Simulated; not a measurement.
Start of a relaxation of tetragonal BaTiO3 (0 0 1) on silicon (0 0 1) (film strained to the substrate, faces as cut), prepared with a machine-learned potential:

```yaml
crystal:
  lattice:
    - [3.86787, 0.00000, 0.00309]
    - [0.00000, 3.86787, 0.03098]
    - [-1.58837, 0.24531, 31.30068]
  atoms:
    - { symbol: Si, position: [0.01534, 0.01440, 0.09761] }
    - { symbol: Si, position: [0.49790, 0.09330, 0.05626] }
    - { symbol: Si, position: [0.55540, 0.50004, 0.18459] }
    - { symbol: Si, position: [0.03726, 0.50645, 0.14098] }
    - { symbol: Si, position: [0.09010, 0.98790, 0.27126] }
    - { symbol: Si, position: [0.57305, 0.99406, 0.22779] }
    - { symbol: Si, position: [0.62292, 0.47528, 0.35824] }
    - { symbol: Si, position: [0.10575, 0.48191, 0.31471] }
    - { symbol: Si, position: [0.15621, 0.96134, 0.44533] }
    - { symbol: Si, position: [0.63918, 0.96923, 0.40163] }
    - { symbol: Si, position: [0.68549, 0.39862, 0.53157] }
    - { symbol: Si, position: [0.17034, 0.45301, 0.48861] }
    - { symbol: Ba, position: [0.72109, 0.68600, 0.67520] }
    - { symbol: Ti, position: [0.19515, 0.18030, 0.60321] }
    - { symbol: O, position: [0.21566, 0.19736, 0.66203] }
    - { symbol: O, position: [0.19693, 0.71678, 0.60279] }
    - { symbol: O, position: [0.68841, 0.23250, 0.58183] }
    - { symbol: Ba, position: [0.77545, 0.66855, 0.81888] }
    - { symbol: Ti, position: [0.24773, 0.17779, 0.74987] }
    - { symbol: O, position: [0.27091, 0.17026, 0.80794] }
    - { symbol: O, position: [0.24358, 0.67911, 0.74017] }
    - { symbol: O, position: [0.74367, 0.17874, 0.74010] }
    - { symbol: Ba, position: [0.84398, 0.64645, 0.96538] }
    - { symbol: Ti, position: [0.30653, 0.15891, 0.89203] }
    - { symbol: O, position: [0.32939, 0.15153, 0.95017] }
    - { symbol: O, position: [0.30150, 0.66006, 0.88303] }
    - { symbol: O, position: [0.80201, 0.16012, 0.88301] }
```

Method: PBE (plane waves to 420 eV, PAW). No spin–orbit coupling; the runs are not spin-polarised. Its k-point mesh 6×6×1, Fermi–Dirac width 0.05 eV.

Held fixed: cell quantities a, b, gamma; free forces relaxed under 0.04 eV/Å.

### Question
What does it relax into, and how much energy is released?

### Answer
The energy falls by 0.566 eV, and the end has space group P1.

```yaml
crystal:
  lattice:
    - [3.86686, -0.00148, 0.08869]
    - [-0.00085, 3.86664, 0.10237]
    - [-0.89545, 0.82245, 31.40515]
  atoms:
    - { symbol: Si, position: [0.16931, 0.04048, 0.10066] }
    - { symbol: Si, position: [0.66754, 0.05992, 0.05749] }
    - { symbol: Si, position: [0.67242, 0.50171, 0.18800] }
    - { symbol: Si, position: [0.17063, 0.52160, 0.14459] }
    - { symbol: Si, position: [0.17520, 0.96330, 0.27497] }
    - { symbol: Si, position: [0.67338, 0.98307, 0.23147] }
    - { symbol: Si, position: [0.67857, 0.42606, 0.36193] }
    - { symbol: Si, position: [0.17670, 0.44486, 0.31848] }
    - { symbol: Si, position: [0.18194, 0.88040, 0.44899] }
    - { symbol: Si, position: [0.68003, 0.90828, 0.40549] }
    - { symbol: Si, position: [0.68545, 0.51734, 0.53126] }
    - { symbol: Si, position: [0.18381, 0.36093, 0.49334] }
    - { symbol: Ba, position: [0.69080, 0.72730, 0.67402] }
    - { symbol: Ti, position: [0.18805, 0.24565, 0.59893] }
    - { symbol: O, position: [0.19026, 0.24328, 0.65616] }
    - { symbol: O, position: [0.18801, 0.78755, 0.59319] }
    - { symbol: O, position: [0.68744, 0.32430, 0.58256] }
    - { symbol: Ba, position: [0.69652, 0.66607, 0.81940] }
    - { symbol: Ti, position: [0.19392, 0.19751, 0.74708] }
    - { symbol: O, position: [0.19609, 0.17271, 0.80405] }
    - { symbol: O, position: [0.19321, 0.70173, 0.73583] }
    - { symbol: O, position: [0.69308, 0.20188, 0.73531] }
    - { symbol: Ba, position: [0.70136, 0.60191, 0.96584] }
    - { symbol: Ti, position: [0.19836, 0.13419, 0.89244] }
    - { symbol: O, position: [0.20005, 0.10969, 0.94949] }
    - { symbol: O, position: [0.19968, 0.63897, 0.88189] }
    - { symbol: O, position: [0.69909, 0.13930, 0.88138] }
```
